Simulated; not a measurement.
Native point defects in rock-salt CaO, O-rich limit (Δμ(Ca) = -5.89 eV, Δμ(O) = 0.00 eV), Fermi level 3.30 eV above the valence-band maximum.

Method: PBE, PAW (plane waves to 420 eV). Details: 64-site cell; 2×2×2 shifted k-points; host gap 3.66 eV; charged states image-corrected; corrections pass 1 eV, so highly charged states may be off by several tenths; flagged in the runs: for some of the defects a doubtful potential alignment.

```
defect           charge  E_f at the VBM (eV)
---------------  ------  -------------------
Ca interstitial      +2                 5.96
O vacancy            +2                 2.47
O vacancy            +1                 3.86
O vacancy             0                 6.68
O interstitial        0                 1.34
O interstitial       −1                 3.77
O interstitial       −2                 5.57
```

**Question.** Which of these defects is cheapest at this Fermi level, each in its lowest charge state (E_f = E_f(VBM) + q E_F)?

**Answer.** O interstitial: q = −2, 5.57 + (−2)(3.3) = -1.03 eV; O vacancy: q = 0, 6.68 + (0)(3.3) = 6.68 eV; Ca interstitial: q = +2, 5.96 + (+2)(3.3) = 12.56 eV. Not listed: Ca vacancy, O interstitial started as a split pair with O. The cheapest of those listed is O interstitial.
